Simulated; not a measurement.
## What biaxial strain −2.00 %, plane normal [001], relaxed out of plane does to SrTe

Take SrTe in the rock salt structure (space group Fm-3m, No. 225; a = 6.719 Å) as the base. Axes: x, y, z lie along the cube axes.

It is then changed as follows: compressive biaxial strain of 2.00 % in the plane normal to [001], as in epitaxy on a mismatched substrate; the out-of-plane cell vector and the atoms relax.

Level of theory: PBE, no spin-orbit coupling. Γ-centred 9×9×9 mesh, Fermi–Dirac width 0.05 eV.

```json
[
 {"quantity": "volume per atom", "base": "37.92 Å³", "changed": "36.63 Å³", "shift": "-1.29 Å³"},
 {"quantity": "space group", "base": "Fm-3m (No. 225)", "changed": "I4/mmm (No. 139)", "shift": "–"},
 {"quantity": "shortest interatomic distance", "base": "6.349 bohr", "changed": "6.222 bohr", "shift": "-0.127 bohr"},
 {"quantity": "energy relative to the base (free energy F)", "base": "0 meV/atom", "changed": "+8.4 meV/atom", "shift": "+8.4 meV/atom"},
 {"quantity": "pressure (mean of the normal stresses, compression positive)", "base": "-0.01 GPa", "changed": "1.26 GPa", "shift": "+1.27 GPa"},
 {"quantity": "band gap", "base": "1.78 eV", "changed": "1.69 eV", "shift": "-0.098 eV"},
 {"quantity": "gap character", "base": "–", "changed": "indirect, Γ → X", "shift": "–"},
 {"quantity": "valence-band top at Γ (three highest levels, from the VBM)", "base": "0.00, 0.00, 0.00 eV", "changed": "0.00, 0.00, -0.03 eV", "shift": "–"},
 {"quantity": "valley order (the lowest conduction-band minima on the path, energy above the VBM, named in the base's zone)", "base": "X along ⟨100⟩ 1.78 eV; Γ 2.75 eV", "changed": "X along [100] 1.69 eV; X along [001] 1.69 eV; Γ 2.86 eV", "shift": "–"},
 {"quantity": "out-of-plane strain", "base": "–", "changed": "+0.59 %", "shift": "–"},
 {"quantity": "ratio −ε⊥/ε∥", "base": "–", "changed": "0.29", "shift": "–"},
 {"quantity": "mean in-plane stress (compression positive)", "base": "–", "changed": "+1.9 GPa", "shift": "–"}
]
```

Final structure (turned so that z lies along the plane normal):

```
SrTe
1.0
    4.65605     0.00000     0.00000
    0.00000     4.65605     0.00000
    2.32802    -2.32802     3.37921
Sr Te
1 1
Direct
  0.00000   0.00000   0.00000
  0.50000   0.50000   0.00000
```

With Te present, leaving out spin-orbit coupling can change the band edges. Stability against distortions was not tested. Labels are those of the standard path for the cell's own space group.
